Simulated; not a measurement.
Consider a (110) superlattice of 10 layers of Ge and 10 of HgS (both in the zinc blende type), in-plane lattice that of GaAs; the cell holds Ge20Hg10S10 (HgS held in this type, which need not be the stable form); the substrate's cell, relaxed on its own mesh, departs from cubic by 0.1 %.

Calculation: PBE (plane waves to 420 eV, PAW). No spin–orbit coupling; with elements this heavy it can move edges by tenths of an eV. Its k-point mesh 8×6×1, Fermi–Dirac width 0.01 eV.

Predict its period and gap.


| Item | Value |
|---|---|
| period | 42.44 Å |
| in-plane lattice vector | 4.064 Å |
| strain of bulk Ge held on this lattice, in plane and along the normal | -0.24 and -0.34 %, then +0.22 % |
| strain of bulk HgS held on this lattice, in plane and along the normal | -4.08 and -4.17 %, then +4.08 % |
| PBE gap of the superlattice over the mesh and listed points off it | 0.06 eV |
| band offsets | not given, since the middle of a layer isn't like its bulk (the averaged potential bends, or planes rumple or pair) |
